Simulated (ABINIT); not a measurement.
## Short convergence ladders for CdI2 (P3m1, 3 atoms in the cell)

```yaml
crystal:
  lattice:
    - [2.13060, -3.69031, 0.00000]
    - [2.13060, 3.69031, 0.00000]
    - [0.00000, 0.00000, 6.89430]
  atoms:
    - { symbol: Cd, position: [0.00000, 0.00000, 0.00725] }
    - { symbol: I, position: [0.33333, 0.66667, 0.24900] }
    - { symbol: I, position: [0.66667, 0.33333, 0.75100] }
```

Base method: PBE, PAW (JTH v2.0 PBE PAW) (plane waves; ABINIT).

Base settings: pseudos = [Cd.GGA_PBE-JTH.xml, I.GGA_PBE-JTH.xml]; ecut = 544 eV; pawecutdg = 1088 eV; pawxcdev = 0; occopt = 3; tsmear = 0.01 eV; ngkpt = 3 3 2; nshiftk = 1; shiftk = 0 0 0; potentials = JTH v2.0 PBE PAW.

The count of work is k-points × plane waves × bands × iterations; it is no time. Core times come from one kind of shared machine, to one figure; runs under 30 s give none.

**The k-point mesh**

The second cell is the first with its lattice scaled by 0.98.

Only quantities that move along the ladder and can be compared are tabulated.

| ngkpt | free energy less the last step's (meV/atom) | energy of the compressed cell less the first (meV/atom) | pressure (GPa) | largest difference of a force vector from the last step's (eV/Å) | count of work / last | core time / last (rough) |
|---|---|---|---|---|---|---|
| 2 2 1 | 258.31 | 62.80 | 3.39 | 0.304 | 0.0059 | – |
| 3 3 2 | 44.74 | 42.85 | 1.95 | 0.006 | 0.036 | 0.1 |
| 4 4 3 | 8.63 | 36.84 | 1.54 | 0.005 | 0.054 | 0.07 |
| 6 6 3 | 0.77 | 34.99 | 1.42 | 0.003 | 0.11 | 0.1 |
| 6 6 4 | 0.43 | 34.89 | 1.41 | 0.001 | 0.15 | 0.1 |
| 8 8 4 | 0.04 | 34.76 | 1.40 | 0.000 | 0.21 | 0.2 |
| 10 10 5 | 0.01 | 34.75 | 1.40 | 0.000 | 0.35 | 0.5 |
| 12 12 6 | 0.00 | 34.75 | 1.40 | 0.000 | 0.63 | 0.8 |
| 14 14 8 | 0.00 | 34.75 | 1.40 | 0.000 | 1.0 | 1 |

Coarsest ngkpt that holds the pressure within 0.05 GPa of the last step, with all finer ones: 6 6 3, at 0.11 of the last step's count of work and about 0.1 of the last step's time; the step before is off by 0.14 GPa.

Coarsest ngkpt that holds the free energy within 1 meV/atom of the last step, with all finer ones: 6 6 3, at 0.11 of the last step's count of work and about 0.1 of the last step's time; the step before is off by 8.6 meV/atom.

Coarsest ngkpt that holds the forces within 0.01 eV/Å of the last step, with all finer ones: 3 3 2, at 0.036 of the last step's count of work and about 0.1 of the last step's time; the step before is off by 0.30 eV/Å.

**The width of Fermi-Dirac smearing**

The mesh stays at the base's, so the ladder's end is converged at best in this setting alone.

Only quantities that move along the ladder and can be compared are tabulated; the gap is left out on so coarse a mesh.

| tsmear | free energy less the last step's (meV/atom) | pressure (GPa) | largest difference of a force vector from the last step's (eV/Å) |
|---|---|---|---|
| 1 eV | -441.96 | 4.53 | 0.594 |
| 0.5 eV | -43.63 | 2.45 | 0.147 |
| 0.2 eV | -0.22 | 1.96 | 0.002 |
| 0.1 eV | 0.00 | 1.95 | 0.000 |
| 0.02 eV | 0.00 | 1.95 | 0.000 |

Widest tsmear that holds the forces within 0.01 eV/Å of the last step, with all finer ones: 0.2 eV; the step before is off by 0.15 eV/Å.

Widest tsmear that holds the pressure within 1 GPa of the last step, with all finer ones: 0.5 eV; the step before is off by 2.6 GPa.

Widest tsmear that holds the free energy within 1 meV/atom of the last step, with all finer ones: 0.2 eV; the step before is off by 44 meV/atom.

**The setting tolerance**

The mesh stays at the base's, so the ladder's end is converged at best in this setting alone.

Only quantities that move along the ladder and can be compared are tabulated; the gap is left out on so coarse a mesh.

```csv
toldfe,pressure (GPa),largest difference of a force vector from the last step's (eV/Å),core time / last (rough)
0.0001 Ha,2.23,0.012,–
1e-05 Ha,2.12,0.006,0.5
1e-06 Ha,1.96,0.002,–
1e-07 Ha,1.96,0.001,0.5
1e-08 Ha,1.95,0.000,0.6
1e-09 Ha,1.95,0.000,1
```

Coarsest toldfe that holds the pressure within 0.2 GPa of the last step, with all finer ones: 1e-05 Ha; the step before is off by 0.28 GPa.

Coarsest toldfe that holds the forces within 0.005 eV/Å of the last step, with all finer ones: 1e-06 Ha; the step before is off by 0.006 eV/Å.

On the base run: the starting cell has typed, rounded lattice constants, without a prior relaxation at this level. Its lattice was rescaled by up to half a per cent. One atom was moved a little off its site on purpose.

Left out of this page: 3 runs of the series outside the window shown, repeating another row's setting, or not comparable.
